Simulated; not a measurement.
The parent structure is ZnS in the zinc blende structure (space group F-43m, No. 216; a = 5.443 Å). Axes: x, y, z lie along the cube axes.

The change: the cell is compressed by 1.70 % along y with no lateral relaxation, atoms relaxed at fixed cell.

Levels (PAW): PBE (420 eV, spin-orbit coupling left out); HSE06+SOC (420 eV, with spin-orbit coupling).

The geometry is relaxed with PBE.

```
Property                                   Value
-------------------------  ---------------------
PBE band gap                             2.05 eV
PBE valence-band top at Γ  0.00, -0.06, -0.06 eV
```

**Question.** Predict the band gap and valence-band top at Γ from HSE06+SOC.

**Answer.** The band gap increases by 1.21 eV, from 2.05 eV to 3.26 eV; the valence-band top at Γ (three highest Kramers pairs, from the VBM) goes from 0.00, -0.06, -0.06 eV to 0.00, -0.05, -0.11 eV.

Single points use the geometry relaxed with PBE. Differences between runs with and without spin-orbit coupling are approximate. The cells carry an imposed strain or load. Stability against distortions was not tested.
